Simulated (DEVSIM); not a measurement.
System: TiN/Ta2O5/SiO2/n-Si capacitor, at 300 K.

Layer 1 from the left is Ta2O5, thickness (nm) 15.0. Layer 2 from the left is SiO2, thickness (nm) 1.30. Layer 3 from the left is Si, thickness (nm) 810, Nd (cm⁻³) 5e17.

Metal gate on the left, work function 4.7 eV. Fixed charge at the semiconductor interface -6.3e10 cm⁻² (in units of +e); interface traps 1e10 cm⁻² eV⁻¹, uniform in energy, neutral level at 0.5 of the gap above the valence band.

This is a model device: material constants are rounded textbook-type values typed into the input, and sizes, dopings and lifetimes were drawn at random. Values at 300 K.

Ta2O5: gap (eV) 4.4, affinity (eV) 3.3, permittivity 24. SiO2: gap (eV) 9, affinity (eV) 0.9, permittivity 3.9. Si: gap (eV) 1.124, affinity (eV) 4.05, permittivity 11.7, Nc (cm⁻³) 2.86e19, Nv (cm⁻³) 3.1e19.

Model (solved in DEVSIM): 1D Poisson equation in equilibrium, Boltzmann statistics, complete ionisation; no quantum confinement or tunnelling. Metal contacts follow the ideal Schottky-Mott rule: no Fermi-level pinning, no interface dipoles.

**Question.** What does the simulation give for the minimum of the low-frequency capacitance, the flat-band voltage?

**Answer.** minimum of the low-frequency capacitance 0.189 μF/cm²; flat-band voltage 0.56 V.
